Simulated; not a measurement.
Base system: ZrO₂ (space group P4_2/nmc, No. 137; a = 3.621 Å, c = 5.283 Å). Axes: x, y, z lie along a, b, c of the conventional cell.

All numbers come from PBE, no spin-orbit coupling.

Strains are applied to the cell and any free atomic positions relax; under stress the whole cell relaxes.

One change was made to it. Results:

The band gap falls by 0.02 eV, from 4.04 eV to 4.02 eV; the electron mass goes from 2.3 mₑ along c, 0.61 mₑ across (at Γ) to 2.3 mₑ along z, 0.61 mₑ across (at Γ); the energy is nearly the same.

**Question.** Which of these changes matches the shifts?
(A) uniaxial stress, 1 GPa tension along x
(B) isotropic strain −1.88 %
(C) isotropic strain −1.14 %
(D) uniaxial strain ε_yy = +4.63 %

**Answer.** A, uniaxial stress, 1 GPa tension along x. For comparison, the band gap in the other runs: isotropic strain −1.14 % gives 4.11 eV; uniaxial strain ε_yy = +4.63 % gives 3.67 eV; isotropic strain −1.88 % gives 4.12 eV.

Effective masses come from finite differences of ±0.01 Å⁻¹. Stability under load was not tested beyond the relaxation. This is not the structure that ZrO2 has at room temperature and ambient pressure.
